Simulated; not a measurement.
Output of an unnamed-code run (abridged):

```
WARN output.stress: scf.convergence.dr2_threshold = 1e-7 eV (the SCF's general default) is looser than the 3e-10 eV advised for a printed stress (1e-10 eV for …
WARN output.stress: scf.exx.energy_threshold = 1e-6 eV is looser than the 3e-8 eV advised for a stress under a hybrid functional (1e-8 eV for each atom of the …
WARN dft: RAYON_NUM_THREADS=1 ignored (pool sized by the plan → 1); use --threads N
Pseudopotentials: kind: paw
Pseudopotential: Ca, paw, valence charge 10
Pseudopotential: F, paw, valence charge 7
davidson cushion auto → on  (no smearing: the cushion is to keep the highest requested band from converging to the state above it …
Crystal: 3 atoms, lattice volume = 40.935 Å³
Basis set: ecut = 420 eV, 821 PW (Γ), exchange–correlation on 54×54×54 points (8 copies of the dense FFT grid, shifted against one another)
Bands: 16, of which v1, the nominal top of the filled ones, is band 12 counted from 1 (11 counted from 0)
Symmetry: 48 space group operations
Space group: Fm-3m (ITA 225), of the structure as read, at distance tolerance 3.4e-5 Å
k-points: 20 of 343
PAW frozen core: Ca, regenerated for the run's functional, and the local potential with it
PAW frozen core: F, regenerated for the run's functional, and the local potential with it
Initial density: superposition of atomic densities (neutral atoms: chi_scale 0, normalization atom), corrected by the library's trained network
Initial wavefunctions: pseudopotential atomic-orbital guess
Eigensolver: davidson
Functional: x = pbe(κ = 0.804, μ = 0.2195149727645171), c = pbe(β = 0.06672455060314922), warm-up for x = pbe(κ = 0.804, μ = 0.2195149727645171) + 0.25 (exact − pbe) at short range (hse, ω = 0.20786987370883472 Å⁻¹), c = pbe(β = [...]
   [... inner SCF lines left out ...]
SCF 1 stopped early in 2 iterations: F = -3439.806404 eV  dr2 = 5.32e-6
Functional: x = pbe(κ = 0.804, μ = 0.2195149727645171) + 0.25 (exact − pbe) at short range (hse, ω = 0.20786987370883472 Å⁻¹), c = pbe(β = 0.06672455060314922); HSE06 as pw.x's `hse` composes it (authors' and Libxc's form: `xc: wpbeh`)
Exchange kernel: α = 0.2500, screened, ω = 0.2079 Å⁻¹, Wigner–Seitz truncation, v(0) = 1046.8907 eV·Å³, q-mesh 7×7×7, nearest image of the exchange supercell L = 27.08 Å, pair-density grid 18×18×18, without the augmentation charges, whose exchange [...]
SCF 2 stopped early in 7 iterations: F = -3440.370066 eV  dr2 = 3.12e-7
hybrid outer 1: dexx = +9.767e-3 eV, tail = 1.42e-5 eV
Exchange kernel: α = 0.2500, screened, ω = 0.2079 Å⁻¹, Wigner–Seitz truncation, v(0) = 1046.8907 eV·Å³, q-mesh 7×7×7, nearest image of the exchange supercell L = 27.08 Å, pair-density grid 18×18×18, without the augmentation charges, whose exchange [...]
SCF 3 converged in 3 iterations: F = -3440.370226 eV  dr2 = 3.57e-9
hybrid outer 2: dexx = +2.796e-7 eV, tail = 1.36e-8 eV, Δε = 9.68e-4 eV (about 3.14e-5 eV left of the loop's levels)
hybrid SCF converged: 2 outer / 10 inner (+2 warm-up), last move |dexx| = 2.80e-7 eV, tail = 1.36e-8 eV
Stability not checked (fock_operator)
Free energy (F): -3440.370226 eV
Frozen-core exchange: fock
Harris-Foulkes:  -3440.370226 eV  (|F-HF|=2.41e-9)
Internal energy: -3440.370226 eV  (E = F + TS)
E sigma→0 (E₀):  -3440.370226 eV
Fermi energy:    1.639072 eV
--- Per-component energies (eV) ---
  E_band       = -240.608066
  E_kinetic    = 697.608991
  E_local      = -1794.885410  (includes V_loc(G=0)·N_el)
  E_nonlocal   = 207.017402
  E_hartree    = 640.866631
  E_xc         = -239.017109
  E_vxc        = -300.178246  (∫ρ·V_xc dr)
  E_exx        = -82.431222  (= α·E_x^exact, valence–valence)
  E_paw        = -1238.563346  (= ΣΔE_a)
  E_vpaw       = -167.045370  (= ΣTr[D̂ρ^β])
  E_aug_tail   = 0.004083  (compensation charges beyond the density's cutoff)
  E_ewald      = -1630.757624
  E_core_change = -0.212621  (= ΣΔE_core)
  E_smearing   = -0.000000  (= −TS)
  E_closure    = -0.000001  (closes the sum)
  Σ components = -3440.370226   (vs F -3440.370226, Δ=0.00e0)
--- Forces (eV/Å), atoms counted from 1 ---
  atom   1  Ca    -0.00000000     0.00000000    -0.00000000
   [... zero for the other atoms too ...]
  max |Σ_I F_I| component: 2.31e-18 eV/Å
--- Stress (GPa, compression-positive) ---
       -0.145208       0.000000      -0.000000
        0.000000      -0.145208       0.000000
        0.000000       0.000000      -0.145208
  P = ⅓ Tr σ = -0.1452 GPa (-1.452 kbar)
  The stress holds the Pulay correction. Without it, at fixed plane waves, as pw.x and ABINIT print it: P = -0.4191 GPa
--- Band table (eV; the first three rows and the last of 20) ---
  k-point 0: bands = ["-36.4090", "-19.8494", "-19.0620", "-15.8751", "-15.8751", "-15.8751", "-0.5038", "-0.5038", "-0.5038", "1.4037", "1.4037", "1.4037", "11.0082", "13.4560", "13.4560", "15.7021"]
  k-point 1: bands = ["-36.4026", "-19.8826", "-19.1138", "-15.8838", "-15.8838", "-15.8041", "-0.4097", "-0.4097", "-0.3370", "1.1779", "1.3096", "1.3096", "11.5240", "13.4957", "13.4957", "15.4965"]
  k-point 2: bands = ["-36.3881", "-19.9195", "-19.2741", "-15.9034", "-15.9034", "-15.6328", "-0.1712", "-0.1712", "0.0280", "0.7340", "1.0778", "1.0778", "12.6469", "13.5882", "13.5882", "15.1872"]
  k-point 19: bands = ["-36.3642", "-19.8159", "-19.7015", "-15.9807", "-15.6804", "-15.5446", "-0.7067", "-0.4026", "0.4141", "0.7268", "1.3421", "1.5404", "12.4768", "14.0760", "14.1598", "14.4415"]
```

The structure:

```xyz
3
Lattice="0.0000 2.7354 2.7354 2.7354 0.0000 2.7354 2.7354 2.7354 0.0000" Properties=species:S:1:pos:R:3 pbc="T T T"
Ca     0.0000     0.0000     0.0000
F      4.1031     4.1031     4.1031
F      1.3677     1.3677     1.3677
```

### Question
Reconstruct the input of this run.

### Answer
Other spellings and defaults could give the same log, and not every line can be read from it. The input that was run (DFT, HSE06, plane waves, default PAW files made with PBE):

Unnamed-code input:
```yaml
# CaF2
crystal:
  lattice:
    - [0.000000, 2.735409, 2.735409]
    - [2.735409, 0.000000, 2.735409]
    - [2.735409, 2.735409, 0.000000]
  atoms:
    - { symbol: Ca, position: [0.000000, 0.000000, 0.000000] }
    - { symbol: F, position: [0.750000, 0.750000, 0.750000] }
    - { symbol: F, position: [0.250000, 0.250000, 0.250000] }
basis:
  ecutwfc: 420.0
kpoints:
  mp_grid: { grid: [7, 7, 7] }
hamiltonian:
  xc: hse06
  pseudopotentials: { kind: paw }
scf:
  occupations: { method: fixed }
output:
  forces: true
  eigenvalues: true
  stress: true
```

The starting cell comes from a database of computed structures (which also holds hypothetical and non-ambient phases and stackings), without a prior relaxation at this level. Its lattice was rescaled by a random factor within 2.5 % of one. The unnamed code's pressure includes its estimate of the finite-basis (Pulay) stress.

The unnamed code is a first-principles code.
